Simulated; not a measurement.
**Converging the k-point mesh: O2 (C2/m, 2 atoms in the cell)**

```
O2
1.0
    2.86566    -1.67073     0.00000
    2.86566     1.67073     0.00000
   -2.40646     0.00000     3.66528
O
2
Cartesian
 -0.22851   0.00000   0.62021
  3.55337   0.00000   3.09508
```

Computed with PBE (plane waves, PAW).

Base settings: basis.ecutwfc = 420 eV; kpoints.mp_grid.grid = 9 9 7; hamiltonian.xc = pbe; hamiltonian.pseudopotentials = {kind: paw} (the program's default PAW files); scf.occupations.method = fixed.

The second cell is the first with its lattice scaled by 0.98.

Only quantities that move along the ladder and can be compared are tabulated.

The count of work is k-points × plane waves × bands × iterations; it is no time. 

The starting cell comes from a database of computed structures (which also holds hypothetical and non-ambient phases and stackings), without a prior relaxation at this level. Its lattice was rescaled by up to half a per cent. One atom was moved a little off its site on purpose. In the base run, with a pressure of about -8 GPa the cell is away from its equilibrium volume at this level. In the base run, forces exceed 1 eV/Å. The program's pressure includes its estimate of the finite-basis (Pulay) stress.

```csv
kpoints.mp_grid.grid,free energy less the last step's (meV/atom),energy of the compressed cell less the first (meV/atom),pressure (GPa),largest difference of a force vector from the last step's (eV/Å),count of work / last
2 2 2,-33.43,-47.47,-8.47,0.264,0.0018
3 3 2,7.99,-41.65,-7.55,0.188,0.0040
3 3 3,-2.07,-42.69,-7.76,0.101,0.0030
4 4 3,6.49,-41.85,-7.61,0.011,0.0068
5 5 4,0.47,-42.70,-7.73,0.007,0.0099
6 6 4,-0.17,-42.79,-7.75,0.008,0.014
6 6 5,0.17,-42.69,-7.73,0.005,0.016
7 7 5,0.29,-42.69,-7.72,0.005,0.022
8 8 6,0.52,-42.67,-7.73,0.002,0.034
9 9 7,0.13,-42.72,-7.73,0.006,0.048
10 10 8,0.00,-42.78,-7.74,0.002,0.068
11 11 9,-0.07,-42.77,-7.74,0.003,0.090
14 14 11,0.02,-42.75,-7.74,0.001,0.17
15 15 12,-0.05,-42.74,-7.74,0.001,0.22
17 17 13,0.06,-42.75,-7.74,0.003,0.30
19 19 14,-0.02,-42.75,-7.74,0.000,0.40
21 21 16,0.01,-42.74,-7.74,0.002,0.56
23 23 18,-0.01,-42.75,-7.74,0.001,0.75
26 26 19,0.00,-42.76,-7.74,0.000,1.0
```

Coarsest kpoints.mp_grid.grid that holds the free energy within 5 meV/atom of the last step, with all finer ones: 5 5 4, at 0.0099 of the last step's count of work; the step before is off by 6.5 meV/atom.

Coarsest kpoints.mp_grid.grid that holds the energy of the compressed cell less the first within 0.5 meV/atom of the last step, with all finer ones: 5 5 4, at 0.0099 of the last step's count of work; the step before is off by 0.91 meV/atom.

Coarsest kpoints.mp_grid.grid that holds the forces within 0.02 eV/Å of the last step, with all finer ones: 4 4 3, at 0.0068 of the last step's count of work; the step before is off by 0.10 eV/Å.

The energy difference between the two cells stays within 1 meV/atom of the last step's from 3 3 3 on, the total only from 5 5 4 on: much of the error is common to both cells and cancels.

Left out of this page: 1 run of the series failed or unconverged.

Keys are those of the program.
